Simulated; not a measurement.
SrTe: biaxial strain −2.00 %, plane normal [001], relaxed out of plane

The reference is SrTe in the rock salt structure (space group Fm-3m, No. 225; a = 6.6067 Å). Axes: x, y, z lie along the cube axes.

Modification: biaxial strain −2.00 %, plane normal [001], relaxed out of plane (Cartesian); in-plane vectors clamped, the third vector and the atoms free.

Method: DFT with PBEsol, PAW potentials and a 420 eV plane-wave cutoff, without spin-orbit coupling. Settings: 9×9×9 k-points, 0.05 eV Fermi–Dirac smearing.

```tsv
quantity	base	changed	shift
space group	Fm-3m (No. 225)	I4/mmm (No. 139)	–
shortest interatomic distance	3.303 Å	3.237 Å	-0.066 Å
energy relative to the base (free energy F)	0 meV/atom	+9.2 meV/atom	+9.2 meV/atom
pressure (mean of the normal stresses, compression positive)	0.00 GPa	1.44 GPa	+1.44 GPa
band gap	1.57 eV	1.45 eV	-0.12 eV
gap character	–	indirect, Γ → X	–
smallest direct gap	2.33 eV	2.20 eV	-0.13 eV
valence-band top at Γ (three highest levels, from the VBM)	0.00, 0.00, 0.00 eV	0.00, 0.00, -0.04 eV	–
valley order (the lowest conduction-band minima on the path, energy above the VBM, named in the base's zone)	X along ⟨100⟩ 1.57 eV; Γ 2.82 eV	X along [100] 1.45 eV; X along [001] 1.46 eV; Γ 2.94 eV	–
out-of-plane strain	–	+0.48 %	–
ratio −ε⊥/ε∥	–	0.24	–
mean in-plane stress (compression positive)	–	+2.2 GPa	–
```

Final structure (turned so that z lies along the plane normal):

```
SrTe
1.0
    4.57819     0.00000     0.00000
    0.00000     4.57819     0.00000
    2.28909    -2.28909     3.31934
Sr Te
1 1
Direct
  0.00000   0.00000   0.00000
  0.50000   0.50000   0.00000
```

With Te present, leaving out spin-orbit coupling can change the band edges. No phonon test of stability was made. k-point labels follow each cell's own Brillouin zone.
